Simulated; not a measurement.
We look at the formation energy of the neutral 2 Se_Si in Si (diamond, Fd-3m). Reaction: 2 Se (P3₁21) + 62 Si (diamond) → cell A.

Cell A: a supercell of 64 sites of Si (diamond, Fd-3m) with two times Se on a Si site (3 Si at 2.40 Å); the closest two of these centres are 3.0 Å apart; spin state with PBE: run without spin, k-point mesh 2×2×2.
```yaml
crystal:
  lattice:
    - [10.84289, 0.00000, 0.00000]
    - [0.00000, 10.84289, 0.00000]
    - [0.00000, 0.00000, 10.84289]
  atoms:
    - { symbol: Si, position: [0.12379, 0.37379, 0.12240] }
    - { symbol: Si, position: [0.99893, 0.99806, 0.24893] }
    - { symbol: Si, position: [0.12379, 0.12240, 0.37379] }
    - { symbol: Si, position: [0.99893, 0.24893, 0.99806] }
    - { symbol: Si, position: [0.37650, 0.36342, 0.36342] }
    - { symbol: Si, position: [0.24912, 0.00138, 0.00138] }
    - { symbol: Si, position: [0.37588, 0.12362, 0.12362] }
    - { symbol: Si, position: [0.24622, 0.24424, 0.24424] }
    - { symbol: Si, position: [0.11342, 0.36342, 0.62650] }
    - { symbol: Si, position: [0.00114, 0.99966, 0.74947] }
    - { symbol: Si, position: [0.12553, 0.12534, 0.87386] }
    - { symbol: Si, position: [0.99424, 0.24424, 0.49622] }
    - { symbol: Si, position: [0.37385, 0.37665, 0.87456] }
    - { symbol: Si, position: [0.24990, 0.00064, 0.49990] }
    - { symbol: Si, position: [0.37510, 0.12436, 0.62510] }
    - { symbol: Si, position: [0.25115, 0.25044, 0.74835] }
    - { symbol: Si, position: [0.12553, 0.87386, 0.12534] }
    - { symbol: Si, position: [0.99424, 0.49622, 0.24424] }
    - { symbol: Si, position: [0.11342, 0.62650, 0.36342] }
    - { symbol: Si, position: [0.00114, 0.74947, 0.99966] }
    - { symbol: Si, position: [0.37385, 0.87456, 0.37665] }
    - { symbol: Si, position: [0.24990, 0.49990, 0.00064] }
    - { symbol: Si, position: [0.37510, 0.62510, 0.12436] }
    - { symbol: Si, position: [0.25115, 0.74835, 0.25044] }
    - { symbol: Si, position: [0.12665, 0.87456, 0.62385] }
    - { symbol: Si, position: [0.00044, 0.50115, 0.74835] }
    - { symbol: Si, position: [0.12665, 0.62385, 0.87456] }
    - { symbol: Si, position: [0.00044, 0.74835, 0.50115] }
    - { symbol: Si, position: [0.37878, 0.88076, 0.88076] }
    - { symbol: Se, position: [0.23137, 0.48137, 0.48137] }
    - { symbol: Se, position: [0.39363, 0.64363, 0.64363] }
    - { symbol: Si, position: [0.24850, 0.76158, 0.76158] }
    - { symbol: Si, position: [0.62386, 0.37553, 0.12534] }
    - { symbol: Si, position: [0.49947, 0.99966, 0.25114] }
    - { symbol: Si, position: [0.62386, 0.12534, 0.37553] }
    - { symbol: Si, position: [0.49947, 0.25114, 0.99966] }
    - { symbol: Si, position: [0.87240, 0.37379, 0.37379] }
    - { symbol: Si, position: [0.75015, 0.00015, 0.00015] }
    - { symbol: Si, position: [0.87485, 0.12485, 0.12485] }
    - { symbol: Si, position: [0.74806, 0.24893, 0.24893] }
    - { symbol: Si, position: [0.62456, 0.37665, 0.62385] }
    - { symbol: Si, position: [0.50121, 0.00260, 0.75121] }
    - { symbol: Si, position: [0.62607, 0.12694, 0.87607] }
    - { symbol: Si, position: [0.49835, 0.25044, 0.50115] }
    - { symbol: Si, position: [0.87534, 0.37553, 0.87386] }
    - { symbol: Si, position: [0.75138, 0.00138, 0.49912] }
    - { symbol: Si, position: [0.87362, 0.12362, 0.62588] }
    - { symbol: Si, position: [0.74966, 0.25114, 0.74947] }
    - { symbol: Si, position: [0.62607, 0.87607, 0.12694] }
    - { symbol: Si, position: [0.49835, 0.50115, 0.25044] }
    - { symbol: Si, position: [0.62456, 0.62385, 0.37665] }
    - { symbol: Si, position: [0.50121, 0.75121, 0.00260] }
    - { symbol: Si, position: [0.87534, 0.87386, 0.37553] }
    - { symbol: Si, position: [0.75138, 0.49912, 0.00138] }
    - { symbol: Si, position: [0.87362, 0.62588, 0.12362] }
    - { symbol: Si, position: [0.74966, 0.74947, 0.25114] }
    - { symbol: Si, position: [0.63076, 0.88076, 0.62878] }
    - { symbol: Si, position: [0.51158, 0.49850, 0.76158] }
    - { symbol: Si, position: [0.63076, 0.62878, 0.88076] }
    - { symbol: Si, position: [0.51158, 0.76158, 0.49850] }
    - { symbol: Si, position: [0.87694, 0.87607, 0.87607] }
    - { symbol: Si, position: [0.75064, 0.49990, 0.49990] }
    - { symbol: Si, position: [0.87436, 0.62510, 0.62510] }
    - { symbol: Si, position: [0.75260, 0.75121, 0.75121] }
```

Reference: Se (P3₁21), 3 atoms in the cell, k-point mesh 12×12×8 on the run's own vectors. Conventional cell: a = 4.066 Å, b = 4.066 Å, c = 5.131 Å, α = 90.00°, β = 90.00°, γ = 120.00°.

Reference: Si (diamond, Fd-3m), 64 atoms in the cell, the relaxed perfect crystal repeated, atoms not moved again, k-point mesh 2×2×2 on the run's own vectors.

Plane-wave PAW calculations with the program, its default PAW set, cutoff 420 eV, 500 eV for r2SCAN. The structures are at rest with PBE+D3(BJ), within the held lattices; other levels are single points on them. HSE06 runs on coarser k-point meshes, mended by the PBE difference between the two meshes. Some cells are metallic or hold partly filled levels, where a hybrid on a coarse mesh is less sure. Neutral cells; Fermi-Dirac smearing of at most 0.05 eV in the solids, energies taken to zero width. The lattices are those relaxed with PBE+D3(BJ), so at other levels the solids can be strained, which adds to the spread. Larger cells are relaxed from a start prepared with the learned potential CHGNet till forces fall under 0.03 eV/Å, which some starts already meet. A dispersion term (D3(BJ), or D4 for r2SCAN) was computed beside these levels and is taken off wherever the name lacks it. The PAW files were made for PBE and serve at the other functionals too. Space groups of crystals are read within 0.01 Å. Nuclei at rest; no vibrational terms. Cells are local rest points, mostly with their start's symmetry. No correction for cell size. Mesh and cell size may move defect energies by 0.1 eV or more.

Task: Predict the value from PBE+D3(BJ).

Result: 1.14 eV, for 2 Se (P3₁21) + 62 Si (diamond) → cell A.

Task: List the value at the remaining levels and say how far they part.

Result: 
```
Level   value (eV)  less PBE+D3(BJ)
------  ----------  ---------------
PBE           1.28             0.14
r2SCAN        1.33             0.19
HSE06         1.44             0.30
```

The levels shown span 0.30 eV, from PBE+D3(BJ) (1.14) to HSE06 (1.44).
